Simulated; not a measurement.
A structure of fluorite-type CoSi2 (0 0 1) on polar orthorhombic HfO2 (0 1 0) (film strained to the substrate, faces as cut) off equilibrium:

```
CELL_PARAMETERS angstrom
      5.08909     0.00577     0.37561
      0.00625     5.29090    -0.18732
      0.02123    -1.71694    22.96675
ATOMIC_POSITIONS crystal
  O  0.20400 0.14938 0.05224
  O  0.70447 0.30020 0.05291
  O  0.59270 0.77264 0.03110
  O  0.09301 0.65685 0.03066
  Hf 0.36599 0.49798 0.08220
  Hf 0.86695 0.97980 0.08233
  Hf 0.87719 0.55333 0.19420
  Hf 0.37641 0.02828 0.19403
  O  0.21305 0.25548 0.27132
  O  0.71538 0.40688 0.27329
  O  0.62370 0.87799 0.25627
  O  0.12426 0.76668 0.25552
  O  0.61402 0.71394 0.14373
  O  0.11441 0.81928 0.14313
  O  0.20615 0.35022 0.16051
  O  0.70701 0.20021 0.16153
  Hf 0.38311 0.60357 0.30644
  Hf 0.88608 0.08776 0.30643
  Hf 0.90182 0.66526 0.41574
  Hf 0.40842 0.12290 0.41961
  O  0.46862 0.46133 0.50060
  O  0.96206 0.44985 0.49065
  O  0.68219 0.94937 0.47939
  O  0.19374 0.85703 0.47313
  O  0.62555 0.83038 0.36792
  O  0.13075 0.91965 0.36700
  O  0.23076 0.44004 0.38392
  O  0.72730 0.31173 0.38543
  Co 0.38296 0.82281 0.73855
  Co 0.88273 0.32671 0.73920
  Co 0.92219 0.75092 0.60842
  Co 0.43712 0.26761 0.61736
  Co 0.31126 0.91827 0.98304
  Co 0.81141 0.46259 0.98322
  Co 0.84092 0.89323 0.86094
  Co 0.34284 0.37106 0.86169
  Si 0.65516 0.04258 0.67887
  Si 0.15301 0.54488 0.67754
  Si 0.15111 0.04416 0.68104
  Si 0.65691 0.54987 0.67866
  Si 0.12598 0.07851 0.57471
  Si 0.72311 0.44919 0.55089
  Si 0.68530 0.99154 0.55358
  Si 0.19790 0.64195 0.52247
  Si 0.57299 0.16860 0.92817
  Si 0.07795 0.66585 0.91994
  Si 0.07247 0.15973 0.92767
  Si 0.57811 0.65504 0.92022
  Si 0.11324 0.10456 0.79980
  Si 0.61159 0.60355 0.80122
  Si 0.61292 0.10333 0.79873
  Si 0.11319 0.60353 0.80123
```

The numbers are results of PBE (plane waves to 420 eV, PAW), not measurements. Spin–orbit coupling is left out; the runs are not spin-polarised. Its k-point mesh 5×5×1, Fermi–Dirac width 0.05 eV.

Problem. What forces act on the atoms (eV/Å, in the order given), and what is the pressure?

Solution. 
```json
[
 {"atom": "O1", "Fx": "-0.002", "Fy": "-0.002", "Fz": "0.008"},
 {"atom": "O2", "Fx": "-0.002", "Fy": "0.005", "Fz": "0.010"},
 {"atom": "O3", "Fx": "0.040", "Fy": "-0.033", "Fz": "-0.009"},
 {"atom": "O4", "Fx": "0.018", "Fy": "0.007", "Fz": "0.006"},
 {"atom": "Hf5", "Fx": "0.011", "Fy": "-0.007", "Fz": "-0.017"},
 {"atom": "Hf6", "Fx": "0.009", "Fy": "0.002", "Fz": "-0.017"},
 {"atom": "Hf7", "Fx": "0.011", "Fy": "0.010", "Fz": "-0.017"},
 {"atom": "Hf8", "Fx": "0.012", "Fy": "0.010", "Fz": "-0.002"},
 {"atom": "O9", "Fx": "-0.010", "Fy": "-0.012", "Fz": "0.003"},
 {"atom": "O10", "Fx": "-0.010", "Fy": "-0.005", "Fz": "0.006"},
 {"atom": "O11", "Fx": "-0.006", "Fy": "-0.002", "Fz": "0.004"},
 {"atom": "O12", "Fx": "-0.015", "Fy": "-0.008", "Fz": "0.019"},
 {"atom": "O13", "Fx": "-0.002", "Fy": "-0.008", "Fz": "0.008"},
 {"atom": "O14", "Fx": "-0.010", "Fy": "0.006", "Fz": "0.015"},
 {"atom": "O15", "Fx": "-0.003", "Fy": "0.004", "Fz": "0.004"},
 {"atom": "O16", "Fx": "-0.010", "Fy": "0.000", "Fz": "0.006"},
 {"atom": "Hf17", "Fx": "0.007", "Fy": "-0.001", "Fz": "-0.027"},
 {"atom": "Hf18", "Fx": "0.005", "Fy": "-0.009", "Fz": "-0.025"},
 {"atom": "Hf19", "Fx": "-0.018", "Fy": "0.040", "Fz": "-0.016"},
 {"atom": "Hf20", "Fx": "0.061", "Fy": "0.036", "Fz": "-0.013"},
 {"atom": "O21", "Fx": "0.055", "Fy": "-0.032", "Fz": "0.025"},
 {"atom": "O22", "Fx": "0.034", "Fy": "0.006", "Fz": "-0.047"},
 {"atom": "O23", "Fx": "0.020", "Fy": "-0.016", "Fz": "-0.099"},
 {"atom": "O24", "Fx": "-0.052", "Fy": "0.067", "Fz": "0.109"},
 {"atom": "O25", "Fx": "0.021", "Fy": "0.001", "Fz": "-0.003"},
 {"atom": "O26", "Fx": "0.013", "Fy": "0.020", "Fz": "0.025"},
 {"atom": "O27", "Fx": "0.010", "Fy": "0.013", "Fz": "0.007"},
 {"atom": "O28", "Fx": "-0.020", "Fy": "-0.006", "Fz": "0.006"},
 {"atom": "Co29", "Fx": "-0.004", "Fy": "-0.014", "Fz": "0.000"},
 {"atom": "Co30", "Fx": "0.006", "Fy": "0.011", "Fz": "0.037"},
 {"atom": "Co31", "Fx": "0.070", "Fy": "0.016", "Fz": "0.053"},
 {"atom": "Co32", "Fx": "0.025", "Fy": "-0.037", "Fz": "-0.022"},
 {"atom": "Co33", "Fx": "-0.020", "Fy": "0.009", "Fz": "-0.010"},
 {"atom": "Co34", "Fx": "-0.037", "Fy": "0.025", "Fz": "0.002"},
 {"atom": "Co35", "Fx": "0.005", "Fy": "-0.008", "Fz": "0.018"},
 {"atom": "Co36", "Fx": "0.001", "Fy": "0.006", "Fz": "-0.002"},
 {"atom": "Si37", "Fx": "0.012", "Fy": "0.005", "Fz": "-0.035"},
 {"atom": "Si38", "Fx": "0.004", "Fy": "0.020", "Fz": "0.003"},
 {"atom": "Si39", "Fx": "0.005", "Fy": "-0.017", "Fz": "-0.003"},
 {"atom": "Si40", "Fx": "0.009", "Fy": "-0.015", "Fz": "-0.008"},
 {"atom": "Si41", "Fx": "0.114", "Fy": "-0.011", "Fz": "-0.084"},
 {"atom": "Si42", "Fx": "-0.131", "Fy": "0.110", "Fz": "-0.029"},
 {"atom": "Si43", "Fx": "-0.222", "Fy": "-0.059", "Fz": "0.063"},
 {"atom": "Si44", "Fx": "0.008", "Fy": "-0.119", "Fz": "0.075"},
 {"atom": "Si45", "Fx": "0.008", "Fy": "0.006", "Fz": "-0.006"},
 {"atom": "Si46", "Fx": "0.001", "Fy": "-0.010", "Fz": "0.015"},
 {"atom": "Si47", "Fx": "-0.004", "Fy": "-0.006", "Fz": "0.003"},
 {"atom": "Si48", "Fx": "-0.005", "Fy": "-0.002", "Fz": "-0.011"},
 {"atom": "Si49", "Fx": "-0.003", "Fy": "0.000", "Fz": "-0.022"},
 {"atom": "Si50", "Fx": "0.012", "Fy": "-0.002", "Fz": "-0.006"},
 {"atom": "Si51", "Fx": "-0.002", "Fy": "0.008", "Fz": "0.007"},
 {"atom": "Si52", "Fx": "-0.016", "Fy": "-0.005", "Fz": "-0.004"}
]
```

Pressure: 0.89 GPa.
